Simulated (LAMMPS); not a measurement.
Symmetric tilt boundaries about [001] in Pd (fcc) at 0 K, each the lowest of many starting structures.

Method: classical force field (static), pair style meam, file library.meam (library.meam-Pd); code LAMMPS.

| rotation (°) | energy | Σ | excess volume | plane |
|---|---|---|---|---|
| 22.6 | 1.22 J/m² | 13 | 0.42 Å | (510) |
| 28.1 | 1.16 J/m² | 17 | 0.38 Å | (410) |
| 36.9 | 1.19 J/m² | 5 | 0.44 Å | (310) |

Caution: the potential MEAM library.meam-Pd is a first-neighbour MEAM set with a 4 Å cutoff, used here without a parameter file and away from the static properties it was fitted to.

Caution: the lowest energy was reached by under three starts, so a lower structure may have been missed.
